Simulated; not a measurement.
For YSi₃ (I4/mmm, No. 139, 16 atoms in the primitive cell, a and c of the conventional cell; start mp-1189560), PBEsol (PAW) gives:

- lattice constant a: 7.155 Å
- lattice parameter c: 10.705 Å
- enthalpy of formation: -0.462 eV/atom

Question: What does r²SCAN-D4 (PAW) give for the same quantities?

Answer: 
- lattice constant a: 7.182 Å (increases by 0.4 %)
- lattice parameter c: 10.818 Å (goes up by 1.1 %)
- formation enthalpy: -0.359 eV/atom (moves by +0.103 eV/atom)

Changes are worked out from the printed values.

Unless a cell is named, each level is at its own relaxed cell (PBEsol 17.13, r²SCAN-D4 17.44 Å³/atom).

The crystal itself was run without spin with PBEsol, r²SCAN-D4; a magnetic state was not tried in these runs.

Caveats: the relaxation could not lower the start's symmetry, so the cell can be a saddle point above a distorted one (PBEsol, r²SCAN-D4). The program's density-functional and Hartree–Fock values are scalar-relativistic unless marked +SOC, with PAW data made under PBE.

A start named mp-… is a Materials Project structure, which need not be a measured phase.
